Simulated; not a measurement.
**CH3 on the 1x1 (100) surface of monoclinic HfO2 (cut with top plane 2 O), one in a 1x1 cell, started at the site 'over Hf at depth 1.0 Å'**

Host crystal: monoclinic HfO2, with a band gap (PBE, scalar-relativistic without spin-orbit coupling).

Computed with r2SCAN, at the PBE geometry and the start's symmetry (plane waves to 500 eV, PAW).

Slab: 28 atoms, 9.3 Å thick at the start under the adsorbate (thin: gaps and levels are the slab's own); k 4x4x1, smearing 0.01 eV, dipole-corrected; single point; no symmetry held, on the structure that PBE left; spin-polarised, ending with about 1.0 μB a cell; orders that need a larger cell were not tried, no spin-orbit, no U, no dispersion correction. The program's check for a lower electronic state was not made. At the end it is bonded to Hf. In PBE it is, or lies within 0.03 eV of, the lowest of the starts that converged; the order may differ at this level.

```
Property                                                                                                                                                          Result
--------------------------------------------------------------------------------------  --------------------------------------------------------------------------------
adsorption energy against CH4(g) − ½ H2(g) at the same level                                                                                                     1.87 eV
gap of the slab on its k-mesh                                                                                                                                    2.46 eV
highest filled level below the top vacuum level                                                                                                                  6.46 eV
change of the step from the bottom to the top vacuum level, against the clean slab                                                                              -1.07 eV
height of the binding atom over the mean of the host atoms within 0.3 Å of the top one                                                                          142.5 pm
magnetic moment of the cell                                                                                                                                      1.00 μB
nearest host atoms of the binding atom                                                                                            Hf at 2.76 Å, O at 2.99 Å, O at 3.14 Å
caution                                                                                 the clean host was not checked against rearrangement in a larger or rattled cell
note                                                                                                     in the relaxation the adsorbate left its starting site by 1.3 Å
cost                                                                                                                                            roughly 757 core-seconds
```

A negative adsorption energy means that the adsorbate is more stable on the surface than in its reference.
